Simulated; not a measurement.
Input:

```
CELL_PARAMETERS angstrom
     -0.02351     2.81613     2.86031
      2.81613    -0.02351     2.86031
      2.79262     2.79262     0.00000
ATOMIC_POSITIONS crystal
  Al 0.00120 0.00120 0.99880
  As 0.74880 0.74880 0.75120
```

The numbers are results of r2SCAN with spin-orbit coupling, rigid bands (plane waves, PAW), not measurements. Condition of this run: uniaxial stress along [110] of 2 GPa (compression positive) (the target of the relaxation). How the cell was made: cell and atoms relaxed with r2SCAN, then loaded as said.

Predict the electron conductivity mass (n e² τ/σ) at 300 K, by direction if it differs.

0.38 (x), 0.38 (y), 0.26 (z) mₑ.

What conductivity effective mass do dilute holes have at 300 K?

0.36 (x), 0.36 (y), 0.60 (z) mₑ, from the diagonal elements of σ. Here x and y are not principal axes: σxy is nearly as large as σxx, so holes are much lighter along the stress axis [110] than across it in the xy plane.

And the band gap?

1.61 eV at this level; semilocal functionals usually fall short of the measured gap.

Rigid bands, one relaxation time for all states, no polarons.
